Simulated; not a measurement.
MgO2H2 (P-3m1, No. 164) was calculated with PBEsol-D3(BJ) (plane waves, PAW).

Run with plane-wave cutoff 520 eV, 12×12×8 k mesh (along the axes of the cell as run), Fermi–Dirac smearing 0.01 eV, scalar-relativistic PAW data made under PBE.

Energies at three volumes about the minimum:

```json
[
 {"V (Å³/atom)": "7.430", "E − E_lowest (meV/atom)": "0.61"},
 {"V (Å³/atom)": "7.582", "E − E_lowest (meV/atom)": "0.00"},
 {"V (Å³/atom)": "7.733", "E − E_lowest (meV/atom)": "0.57"}
]
```

Task: Fit a parabola by hand: where is the minimum, and what is the bulk modulus?

Result: Slopes: (0.00 − 0.61)/(7.582 − 7.430) = -4.013 and (0.57 − 0.00)/(7.733 − 7.582) = 3.775 meV/Å³. Curvature E″ = 2 × (3.775 − (-4.013))/(7.733 − 7.430) = 51.406 meV/Å⁶. From the middle of the first interval, the slope vanishes at V0 = 7.5060 − (-4.013)/51.406 = 7.584 Å³/atom. B = V0 E″ = 7.584 × 51.406 meV/Å³ × 0.1602 GPa per meV/Å³ = 62.5 GPa. The full Birch–Murnaghan fit to all volumes gives V0 = 7.580 Å³/atom and B0 = 62.6 GPa.

Shape and atoms are relaxed at each volume.

Note: the volume lies 7 % below that of the published cell; the bulk modulus comes from volumes at which shape and atoms were relaxed.
